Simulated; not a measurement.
System: ZnS (R3m, No. 160, 36 atoms in the cell; start mp-1196782; a measured phase of this formula has another space group). Method: PBEsol (PAW).

Numerical settings: plane-wave cutoff 520 eV, 8×8×8 k mesh, Fermi–Dirac smearing 0.01 eV, scalar-relativistic PAW data made under PBE.

Cell (relaxed at this level):

ZnS is modelled in the trigonal space group R3m, hexagonal axes (No. 160), Pearson symbol hR36. Conventional cell: a = 3.7868 Å, b = 3.7868 Å, c = 167.0649 Å, α = 90.00°, β = 90.00°, γ = 120.00°. Zn1 on 3a is coordinated by 4 S at 2.318 Å (tetrahedral). Zn2 on 3a is coordinated by 4 S at 2.319 Å (tetrahedral). Zn3 on 3a is surrounded by 4 S at 2.319 Å (tetrahedral). Zn4 on 3a is surrounded by 4 S at 2.319 Å (tetrahedral). Zn5 on 3a has 4 S at 2.321–2.323 Å (tetrahedral). Zn6 on 3a sees 4 S at 2.319 Å (tetrahedral). Zn7 on 3a is coordinated by 4 S at 2.319 Å (tetrahedral). Zn8 on 3a sees 4 S at 2.319 Å (tetrahedral). 28 further independent sites are not listed. (Neighbours: up to the widest gap in distance over summed covalent radii, below 1.35, at either atom; cation-cation and far metal-metal contacts left out.)
(The calculation used a cell of 36 atoms; values per cell refer to that cell.)

**Question.** Predict the band gap.

**Answer.** 
band gap: 2.09 eV (on the SCF k mesh)

Note: the relaxation could not lower the start's symmetry, so the cell can be a saddle point above a distorted one.

Static lattice: no zero-point or thermal effects.

It cost about 60 core-minutes (a rough figure) of CPU time.

A start named mp-… is a Materials Project structure, which need not be a measured phase.
